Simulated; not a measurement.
System: B4C (Cm, No. 8, 15 atoms in the cell; start mp-1238815). Method: dielectric-dependent PBEsol hybrid (PAW).

Numerical settings: plane-wave cutoff 460 eV, 4×4×4 k mesh, Fermi–Dirac smearing 0.01 eV, exact-exchange fraction 0.140 as found, scalar-relativistic PAW data made under PBE.

Cell (relaxed with PBEsol):

```
CELL_PARAMETERS angstrom
      4.37103    -2.78982     0.00504
      4.37103     2.78982     0.00504
     -2.42270     0.00000     4.40553
ATOMIC_POSITIONS crystal
  B  0.49175 0.49175 0.83834
  B  0.82383 0.50202 0.48396
  B  0.50202 0.82383 0.48396
  B  0.16909 0.49407 0.50544
  B  0.49407 0.16909 0.50544
  B  0.30705 0.30705 0.18087
  B  0.68960 0.68960 0.81191
  B  0.81183 0.30287 0.69505
  B  0.30287 0.81183 0.69505
  B  0.18252 0.69617 0.29881
  B  0.69617 0.18252 0.29881
  B  0.00040 0.00040 0.98788
  C  0.50333 0.50333 0.17566
  C  0.12561 0.12561 0.88127
  C  0.87851 0.87851 0.10363
```

Q: Give the computed band gap, smallest direct gap on the k points sampled and direct gap at Γ.

A: 
* **band gap**: 3.71 eV (on the SCF k mesh) (indirect)
* **smallest direct gap on the k points sampled**: 4.02 eV
* **direct gap at Γ**: 6.27 eV

Note: cell and atoms aren't relaxed at this level (largest force component 0.17 eV/Å, pressure -1.7 GPa).

Computing time: roughly 4 core-minutes.

A start named mp-… is a Materials Project structure, which need not be a measured phase.
